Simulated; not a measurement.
Consider Ge2Sb2Te5 in the Petrov stacking, with the Ge layers next to the van der Waals gap and the Sb layers inside the block (space group P-3m1, No. 164; a = 4.2133 Å, c = 17.6894 Å). Axes: x lies along a and z along c of the hexagonal cell.

Method: r2SCAN+rVV10, PAW, cutoff 500 eV, no SOC.

For the base:

The volume per atom comes out as 30.22 Å³ and the band gap is zero.

Now apply this change: compressive biaxial strain of 1.66 % in the plane normal to [001], as in epitaxy on a mismatched substrate; the out-of-plane cell vector and the atoms relax.

Q: What does the calculation give for the volume per atom and band gap after the change?

A: The volume per atom decreases by 0.43 Å³ (30.22 Å³ → 29.79 Å³); the band gap stays zero.

With Sb and Te present, leaving out spin-orbit coupling can change the band edges. Whether these cells are dynamically stable was not tested. The final runs are not spin-polarised. The zero or small gap of Ge2Sb2Te5 can change with the level of theory and with the order of the Ge and Sb layers.
